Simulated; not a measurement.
Uncharged defects in Al (fcc)

Each row is a formation energy against the perfect crystal and the reservoirs in brackets; V_X is an empty X site, X_Y an X atom on a Y site, X_i an atom off the sites. Values in eV.

Plane-wave PAW calculations with the program, its PAW set soft_1, cutoff 420 eV, 500 eV for r2SCAN. The structures are at rest with PBE, within the held lattices; other levels are single points on them. Neutral cells; Fermi-Dirac smearing of at most 0.10 eV in the solids, energies taken to zero width. The lattices are those relaxed with PBE, so at other levels the solids can be strained, which adds to the spread. Larger cells are relaxed from a start prepared with the learned potential CHGNet, on a coarser mesh till forces fall under 0.03 eV/Å, which some starts already meet. A dispersion term (D3(BJ), or D4 for r2SCAN) was computed beside these levels and is taken off wherever the name lacks it. Space groups of crystals are read within 0.01 Å. No zero-point or thermal terms. No structure search was made; lower ones may exist. Spin-orbit coupling is left out. No search over spin orders was made beyond those shown. Values are for these cell sizes. Cr_Al (64 sites; Cr (bcc)); parallel moments: The state moves with the level: the defect cell has a net moment of 3.1 μB with r2SCAN and 2.1 μB with PBE. Mesh and cell size may move defect energies by 0.1 eV or more. For some rows a cell is symmetric and got no random move, so less symmetric positions weren't tried.

```
system                                          PBE  r2SCAN  PBEsol   RPBE
--------------------------------------------  -----  ------  ------  -----
Ru_Al (64 sites; Ru (hcp))                    -1.39   -1.42   -1.24  -1.47
Hf_Al (64 sites; Hf (hcp))                    -0.93   -1.05   -1.03  -0.84
Pd_Al (64 sites; Pd (fcc))                    -1.47   -1.40   -1.45  -1.49
Zn_Al (64 sites; Zn (hcp))                     0.09    0.15    0.09   0.09
H_i (108 sites; H_i amid 4 Al; H2 (gas))       0.68       ?    0.52   0.85
In_Al (64 sites; In (I4/mmm))                  0.82    0.70    0.59   0.96
Os_Al (64 sites; Os (hcp))                    -0.92       ?   -0.76  -1.00
Ti_Al (64 sites; Ti (hcp))                    -1.09   -1.15   -1.10  -1.08
Cr_Al (64 sites; Cr (bcc)); parallel moments  -0.09       ?    0.09  -0.23
Ni_Al (64 sites; Ni (fcc))                    -0.73   -0.54   -0.59  -0.82
```

**Question.** Fill in the missing entries.

**Answer.** 
- H_i (108 sites; H_i amid 4 Al; H2 (gas)), r2SCAN: 0.69
- Os_Al (64 sites; Os (hcp)), r2SCAN: -0.97
- Cr_Al (64 sites; Cr (bcc)); parallel moments, r2SCAN: -0.27
